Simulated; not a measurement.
## A computed series for CuCl: thickness series

Base system: CuCl in the zinc blende structure (space group F-43m, No. 216; a = 5.424 Å). Axes: x, y, z lie along the cube axes.

Free-standing slabs (2 atom(s) a layer) normal to [110] with 15 Å of vacuum; in-plane cell held at bulk.

All numbers come from plane-wave PAW DFT at the PBE level (unnamed code 420 eV), no spin-orbit coupling.

### Question
Only one of these has a direct gap. Which?
A) 3 layers
B) 6 layers
C) 2 layers
D) 1 layer

### Answer
C, 2 layers. Computed: 3 layers: indirect, Γ → X; 1 layer: indirect, Z → Γ; 6 layers: indirect, Γ → X; 2 layers: direct at Γ

Stability against distortions was not tested. No Hubbard U is applied. The final runs are not spin-polarised. Labels are those of the standard path for the cell's own space group.
